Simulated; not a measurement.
Terminations of the (0001) surface of hcp Ti, measured from the surface 'clean 1x1'. Atoms come from or go to: Au: fcc Au, C: graphite, Hf: hcp Hf, Mg: hcp Mg, Nb: bcc Nb, Re: hcp Re, Ru: hcp Ru, Ti: hcp Ti, W: bcc W, Y: hcp Y, Zn: hcp Zn, Zr: hcp Zr. ΔE is the energy of forming the row's surface from that one (negative: more stable at these reservoirs); the vacuum level's shift is aligned on the shared bottom. No zero-point or thermal terms. These are constructed structures in small cells; real faces may alloy, dewet or reconstruct in larger ones, and not all known structures of the face are among them. Slabs of about 12 Å with all that they carry, Fermi-Dirac smearing of 0.1 eV. Bottom of the slabs: a bare face, its two planes held. Relaxed from the named starts with such symmetry as they have, on meshes of like density; energies extrapolated to zero smearing; no spin-orbit coupling, no U. Spin-polarised runs, if any, are marked in brackets, and their order is one that fits the cell; the others ran without spin. A dash marks a value that is undefined for that row (no clear gap, or no work function of a gapped slab) or was not read reliably on its mesh.

Method: PBE (plane waves to 420 eV, PAW).

```csv
surface,atoms added per 1x1,ΔE per 1x1 (eV),shift of the vacuum level (eV),work function (eV)
a pseudomorphic layer of Ru in the host's stacking,+1 Ru,[?],-0.08,4.31
a pseudomorphic layer of Hf in the host's stacking,+1 Hf,0.15,0.21,4.60
a pseudomorphic layer of Mg in the host's stacking,+1 Mg,-0.33,-0.17,4.21
a layer of Nb in place of the third plane,"+1 Nb, -1 Ti",[?],0.00,4.39
a layer of Re in place of the second plane,"+1 Re, -1 Ti",0.09,-0.24,4.16
a layer of Re in place of the third plane,"+1 Re, -1 Ti",0.17,0.07,4.46
a pseudomorphic layer of W in the host's stacking,+1 W,0.97,0.61,5.00
"(√3x√3)R30° surface alloy, Zn on one Ti site of the top plane","-0.333 Ti, +0.333 Zn",-0.24,-0.26,4.13
"(√3x√3)R30° layer of C, one a cell, on the site that continues the host's stacking",+0.333 C,-0.13,-0.16,4.22
"(√3x√3)R30° surface alloy, Y on one Ti site of the top plane","-0.333 Ti, +0.333 Y",[?],-1.17,3.22
a layer of Zr in place of the third plane,"-1 Ti, +1 Zr",[?],-0.04,4.36
a layer of Au in place of the third plane,"+1 Au, -1 Ti",-0.44,-0.03,4.36
```

Question: Some entries are withheld; supply them.

Answer: 
- a pseudomorphic layer of Ru in the host's stacking, ΔE per 1x1 (eV): -0.32
- a layer of Nb in place of the third plane, ΔE per 1x1 (eV): 0.27
- (√3x√3)R30° surface alloy, Y on one Ti site of the top plane, ΔE per 1x1 (eV): -0.19
- a layer of Zr in place of the third plane, ΔE per 1x1 (eV): 0.20
